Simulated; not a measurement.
Cl on the 1x1 (0001) surface of V2AlC (cut with top plane Al), one in a 1x1 cell, started at the site 'bridge Al-Al (span 2.9 Å)'

These are PBE (plane waves to 420 eV, PAW) values and carry that method's errors.

Model: 10-atom slab, 13.1 Å thick at the start under the adsorbate, 12x12x1 mesh, Fermi-Dirac 0.1 eV, dipole correction, 4 atoms held, the rest relaxed; held to the start's symmetry, so lower structures may exist; no spin, no spin-orbit, no U, no dispersion correction. At the end it is bonded to Al. In PBE it is, or lies within 0.03 eV of, the lowest of the starts that converged.

The adsorption energy against ½ Cl2(g) comes out as -1.66 eV, the work function of the top face comes out as 4.59 eV and the change of the work function is 0.41 eV. The change of the step from the bottom to the top vacuum level, against the clean slab comes out as 0.41 eV and the energy released by relaxation comes out as 0.23 eV. The height of the binding atom over the mean of the host atoms within 0.3 Å of the top one comes out as 1.725 Å. The nearest host atoms of the binding atom is Al at 2.41 Å, V at 4.18 Å, C at 4.94 Å and the largest move of a host atom is 0.05 Å. The note comes out as the adsorbate left its starting site by 0.8 Å and the cost is roughly 4 core-minutes.

A negative adsorption energy means that the adsorbate is more stable on the surface than in its reference.
